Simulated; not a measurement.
An H-capped GaP nanowire along [111], 14 atoms a period besides the caps, relaxed period 9.527 Å, atoms relaxed at each strain.

```json
[
 {"strain": "-0.015", "energy (meV a period)": "+11.4", "axial force (nN)": "-0.24"},
 {"strain": "+0.015", "energy (meV a period)": "+9.5", "axial force (nN)": "+0.22"}
]
```

Level of theory: PBE (plane waves to 420 eV, PAW). Mesh 1×1×4. No spin polarisation. Isolated but for its images some 11 Å away. An idealised model, cut from the bulk lattice. Only distortions within the start's symmetry and period were free. Buckling under compression is shut out by symmetry and the short period. Energies are free energies at a Fermi–Dirac width of 0.02 eV, from the unstrained cell.

Largest distance between nuclei across the axis 7.3 Å.

Question: Work out the axial stiffness dF/dε in two ways, and what it means for a modulus.

Answer: From the forces: (+0.22 − (-0.24))/0.030 = 15.3 nN. From the energies: (E₊ + E₋)/(ε² c) = 0.0209 eV/(0.015² × 9.527 Å) = 9.75 eV/Å = 15.6 nN. The two agree to within 2 %. A modulus needs an area, which is a convention at this size: a disc as wide as the nuclei (7.3 Å) gives 37 GPa, one 2.5 Å wider 20 GPa.
